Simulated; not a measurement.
Worked example: self-consistent single point of SiNi (Pm, 8 atoms in the cell) in the unnamed code.

Computed with PBE, PAW files (plane waves; the unnamed code).

```xyz
8
Lattice="5.1570 0.0000 0.0000 0.0000 3.3313 0.0000 0.0000 0.0000 5.5865" Properties=species:S:1:pos:R:3 pbc="T T T"
Si     4.2343     2.4984     3.3031
Si     0.9226     0.8328     2.3334
Si     3.5011     0.8328     0.4599
Si     1.6558     2.4984     5.1266
Ni     2.6195     0.8328     3.8464
Ni     2.5375     2.4984     1.7401
Ni     5.1160     2.4984     1.0532
Ni     0.0410     0.8328     4.5333
```

Reference input (self-consistent single point, DFT, PBE, plane waves, PAW files): basis.ecutwfc = 420 eV; kpoints.mp_grid.grid = 6 8 5; hamiltonian.xc = pbe; hamiltonian.pseudopotentials = {kind: paw} (the program's default PAW files); scf.occupations.method = gaussian; scf.occupations.width = 0.1 eV. This run's input differs from it in these lines:

Unnamed-code input:
```diff
@@ -18,3 +18,3 @@
   mp_grid:
-    grid: [6, 8, 5]
+    grid: [10, 13, 8]
 hamiltonian:
@@ -27,3 +27,3 @@
     method: gaussian
-    width: 0.1
+    width: 0.01
 output:
```

Output, abridged:

```
SCF iter   1: F=—  HF=-25907.880742 eV  |F-HF|=—  |Δ(HF+E_count)|=         —  Δρ=9.19e-2  dr2=8.71e0  ethr=3.10e-3  ⟨swp⟩=6.6  Hψ=61155  notcnv=0  defer=1
all-band conjugate gradients solve this SCF's bands
preconditioner: auto → Kerker (q_TF=auto, 2.689 Å⁻¹)
SCF iter   2: F=—  HF=-25906.741123 eV  |F-HF|=—  |Δ(HF+E_count)|=    1.14e0  Δρ=3.54e-2  dr2=1.95e0  ethr=3.10e-3  ⟨swp⟩=2.7  Hψ=24767  notcnv=0  defer=1002
   [... lines left out ...]
SCF iter   7: F=—  HF=-25906.147317 eV  |F-HF|=—  |Δ(HF+E_count)|=   7.63e-6  Δρ=3.28e-4  dr2=7.42e-5  ethr=4.16e-7  ⟨swp⟩=2.4  Hψ=27365  notcnv=0  defer=983
SCF iter   8: F=—  HF=-25906.147330 eV  |F-HF|=—  |Δ(HF+E_count)|=   1.22e-5  Δρ=7.99e-5  dr2=4.79e-6  ethr=8.43e-8  ⟨swp⟩=2.3  Hψ=22787  notcnv=0  defer=983
SCF iter   9: F=—  HF=-25906.147329 eV  |F-HF|=—  |Δ(HF+E_count)|=   2.50e-7  Δρ=1.39e-5  dr2=1.26e-7  ethr=5.45e-9  ⟨swp⟩=2.4  Hψ=23998  notcnv=0  defer=983
SCF iter  10: F=-25906.147329 eV  HF=-25906.147329 eV  |F-HF|=1.03e-8  |Δ(HF+E_count)|=   2.90e-8  Δρ=4.29e-6  dr2=1.33e-8  ethr=1.14e-10  ⟨swp⟩=10.6  Hψ=72104  notcnv=0
SCF 1 converged in 10 iterations: F = -25906.147329 eV  dr2 = 1.33e-8
Free energy (F): -25906.147329 eV
Internal energy: -25906.147233 eV  (E = F + TS)
E sigma→0 (E₀):  -25906.147281 eV
Entropy (-TS):   -0.000097 eV (-0.012 meV/atom)
Fermi energy:    14.799201 eV
--- Forces (eV/Å), atoms counted from 1 ---
  atom   1  Si    -0.12291685     0.00000000    -0.45262675
  atom   2  Si    -0.03401382     0.00000000    -0.05429812
  atom   3  Si     0.00081873     0.00000000     0.12830638
  atom   4  Si     0.01137709     0.00000000    -0.00843352
  atom   5  Ni     0.00417247     0.00000000    -0.03461654
  atom   6  Ni     0.08084321     0.00000000     0.16966946
  atom   7  Ni    -0.05844319     0.00000000     0.04256381
  atom   8  Ni     0.11816833     0.00000000     0.20943172
--- Stress (GPa, compression-positive) ---
        3.076908       0.000000       0.043331
        0.000000       3.998018       0.000000
        0.043331       0.000000       3.088941
  P = ⅓ Tr σ = 3.3880 GPa (33.880 kbar)
  The stress holds the Pulay correction. Without it, at fixed plane waves, as pw.x and ABINIT print it: P = 3.3420 GPa
```

The run converged in 10 iterations. Against the reference run the free energy goes down by 1.9 meV/atom, the pressure hardly changes (3.42 to 3.39 GPa) and the largest force hardly changes (0.468 to 0.469 eV/Å).

The starting cell comes from a database of computed structures (which also holds hypothetical and non-ambient phases and stackings), without a prior relaxation at this level. Its lattice was rescaled by up to half a per cent. One atom was moved a little off its site on purpose. Spin polarisation is off. With a pressure of about 3 GPa the cell is away from its equilibrium volume at this level. The unnamed code's pressure includes its estimate of the finite-basis (Pulay) stress.

Cost on one core of a shared machine: roughly 3 min.
